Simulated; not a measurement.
Au on the Ag site (fcc Ag host)

Computed with PBE, PAW (plane waves to 420 eV). Set-up: 32-site cell; 6×6×6 shifted k-points; start: the Ag site; no spin–orbit coupling; only this cell size was run, so the finite-size error wasn't measured; the relaxation kept the symmetry of the starting site.

Neighbours after relaxation, in Å: of the Au atom: Ag 2.93, Ag 2.93, Ag 2.93, Ag 2.93, Ag 2.93, Ag 2.93, Ag 2.93, Ag 2.93 (the shell may go on).

Formation energies E_f are those of the neutral cell. Chemical conditions: host crystal and elements as references (Δμ(Ag) = 0.00 eV, Δμ(Au) = 0.00 eV; Au taken from its element, since no compound that bounds it was computed at this level; only phases computed here count, gases as isolated molecules at 0 K). Reference phases: Ag: fcc Ag, Au: fcc Au.

| charge | moment (μB) | point group | largest move off a lattice site (Å) | E_f, host crystal and elements as references (eV) |
|---|---|---|---|---|
| 0 | not spin-polarised | Oh | 0.00 | -0.18 |

Point groups are those of the whole cell at tolerances of 0.03 and 0.1 Å ("near" where only the looser one holds); none is given for unsettled states.

All states together cost about 5 core-minutes (a rough figure).
